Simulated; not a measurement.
Consider HgS (space group P3_221, No. 154; made of chains).

```xyz
6
Lattice="4.4667 0.0000 0.0000 -2.2334 3.8683 0.0000 0.0000 0.0000 9.7591" Properties=species:S:1:pos:R:3 pbc="T T T"
Hg     3.4371     0.0000     6.5061
Hg    -1.7185     2.9766     3.2530
Hg     0.5148     0.8917     0.0000
S      1.9951     0.0000     1.6265
S     -0.9975     1.7278     8.1326
S      1.2358     2.1405     4.8795
```

Cartesian axes are those of the cell as printed.

The values are results of Kohn–Sham DFT with the PBE functional, run with PAW and 420 eV plane waves, scalar-relativistic without spin-orbit coupling, earlier PAW set, not measurements.

Base values:

| Property | Result |
|---|---|
| Electron mass | 0.43 mₑ along c, 1.2 mₑ across (at Γ) |

Now apply this change: tensor shear ε_xy = +0.82 % (engineering shear γ = 0.0164), atoms relaxed at fixed cell.

Question: How does this affect the electron mass?

Answer: The electron mass goes from 0.43 mₑ along c, 1.2 mₑ across (at Γ) to 0.43 mₑ along z, 1.2 mₑ across (at Γ).

Question: What happens to the largest internal atomic displacement?

Answer: The largest internal atomic displacement is 0.018 Å.

With Hg present, leaving out spin-orbit coupling can change the band edges. The levels and masses belong to the bands next to the band gap. The cells carry an imposed strain or load. Effective masses come from finite differences of ±0.01 Å⁻¹. No phonon test of stability was made. No dispersion term is included, though the crystal is made of layers, chains or molecules, so its spacings can come out too wide.
